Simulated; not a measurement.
For 1T (CdI2-type) Ta₂C, PBE-D4 (plane waves, PAW) gives:

| Item | Value |
|---|---|
| lattice constant a | 3.109 Å |
| lattice parameter c | 4.940 Å |

Q: What does r²SCAN-D4 (PAW) give for the same quantities?

A: 
- lattice constant a: 3.106 Å (shrinks by 0.1 %)
- lattice parameter c: 4.936 Å (drops by 0.1 %)

Changes are worked out from the printed values.

Unless a cell is named, each level is at its own relaxed cell (PBE-D4 13.79, r²SCAN-D4 13.75 Å³/atom).

Levels without +SOC leave out spin–orbit coupling, which shifts energies and cells of such heavy elements.

The program's density-functional and Hartree–Fock values are scalar-relativistic unless marked +SOC, with PAW data made under PBE.
